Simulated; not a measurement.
Structure of alpha cristobalite, Si vacancy (periodic cell): The frame is taken from a snapshot of dynamics held at 1400 K (mean kinetic temperature of the stretch 1439 K), run with the CHGNet potential and a short-range wall. The name is that of the starting crystal, which the dynamics can distort; the cell is held at a set size, which can lie a per cent or two off the relaxed lattice, and any defect was built in by hand and is neutral. The stretch lasted under a few ps.

```yaml
crystal:
  lattice:
    - [10.07200, 0.00000, 0.00000]
    - [0.00000, 10.07200, 0.00000]
    - [0.00000, 0.00000, 7.03309]
  atoms:
    - { symbol: Si, position: [0.39896, 0.16338, 0.78057] }
    - { symbol: Si, position: [0.09527, 0.39729, 0.27539] }
    - { symbol: Si, position: [0.40009, 0.39503, 0.46190] }
    - { symbol: Si, position: [0.12437, 0.16381, 0.97541] }
    - { symbol: O, position: [0.28179, 0.17178, 0.93514] }
    - { symbol: O, position: [0.39805, 0.29893, 0.64002] }
    - { symbol: O, position: [0.26105, 0.38996, 0.34950] }
    - { symbol: O, position: [0.43453, 0.55096, 0.51650] }
    - { symbol: O, position: [0.09392, 0.00096, 0.08034] }
    - { symbol: O, position: [0.03149, 0.16811, 0.79727] }
    - { symbol: O, position: [0.09191, 0.28290, 0.12027] }
    - { symbol: O, position: [0.49648, 0.33787, 0.30690] }
    - { symbol: Si, position: [0.39655, 0.62882, 0.70870] }
    - { symbol: Si, position: [0.10734, 0.89495, 0.24418] }
    - { symbol: Si, position: [0.33397, 0.90260, 0.53171] }
    - { symbol: O, position: [0.26218, 0.54259, 0.78632] }
    - { symbol: O, position: [0.31540, 0.77922, 0.68420] }
    - { symbol: O, position: [0.21651, 0.93875, 0.39284] }
    - { symbol: O, position: [0.38617, 0.02617, 0.67093] }
    - { symbol: O, position: [0.99689, 0.51780, 0.22423] }
    - { symbol: O, position: [0.04088, 0.62675, 0.86990] }
    - { symbol: O, position: [0.10322, 0.75547, 0.12330] }
    - { symbol: O, position: [0.45972, 0.85510, 0.39754] }
    - { symbol: Si, position: [0.88391, 0.10236, 0.73256] }
    - { symbol: Si, position: [0.65106, 0.35697, 0.23897] }
    - { symbol: Si, position: [0.86907, 0.35152, 0.53672] }
    - { symbol: Si, position: [0.64868, 0.11084, 0.03508] }
    - { symbol: O, position: [0.77961, 0.07114, 0.90942] }
    - { symbol: O, position: [0.80840, 0.19994, 0.57508] }
    - { symbol: O, position: [0.76065, 0.42484, 0.39775] }
    - { symbol: O, position: [0.85890, 0.44966, 0.72272] }
    - { symbol: O, position: [0.57400, 0.95936, 0.09050] }
    - { symbol: O, position: [0.53793, 0.17470, 0.89205] }
    - { symbol: O, position: [0.71376, 0.22516, 0.14765] }
    - { symbol: O, position: [0.00106, 0.33863, 0.44100] }
    - { symbol: Si, position: [0.90789, 0.59618, 0.73946] }
    - { symbol: Si, position: [0.59027, 0.85830, 0.26790] }
    - { symbol: Si, position: [0.85146, 0.83105, 0.48610] }
    - { symbol: Si, position: [0.65257, 0.61059, 0.00570] }
    - { symbol: O, position: [0.80637, 0.65590, 0.92238] }
    - { symbol: O, position: [0.84556, 0.69295, 0.56008] }
    - { symbol: O, position: [0.70880, 0.90749, 0.40593] }
    - { symbol: O, position: [0.91596, 0.95540, 0.62754] }
    - { symbol: O, position: [0.60730, 0.46515, 0.06376] }
    - { symbol: O, position: [0.55250, 0.63533, 0.82443] }
    - { symbol: O, position: [0.61640, 0.71623, 0.18368] }
    - { symbol: O, position: [0.94535, 0.86177, 0.29870] }
```

Computed with PBE, scalar-relativistic without spin-orbit coupling (plane waves to 420 eV, PAW). Sampling: a 2×2×3 Γ-centred mesh; Fermi-Dirac width 0.01 eV; collinear spin, started from moments on atoms next to the defect (it ended at a net 4.0 μB; no other start was tried, so the spin state can be metastable).

Q: What static pressure (without the ions' kinetic part) does the frame have on this sampling and cutoff?

A: 0.68 GPa

Q: Which atoms bear the largest forces, and how large is the r.m.s. force component?

A: Si38 (9.66 eV/Å along [-0.05, 0.97, -0.23]), O41 (6.44 eV/Å along [0.17, -0.90, 0.40]), Si27 (6.41 eV/Å along [-0.27, -0.74, -0.62]), Si26 (6.22 eV/Å along [-0.97, -0.06, 0.22]), Si36 (6.15 eV/Å along [-0.39, 0.69, 0.61]), O9 (4.93 eV/Å along [0.14, 0.90, -0.40]), O35 (4.56 eV/Å along [0.98, -0.14, -0.12]), Si15 (4.51 eV/Å along [0.87, -0.18, 0.45]). The r.m.s. component is 2.02 eV/Å.
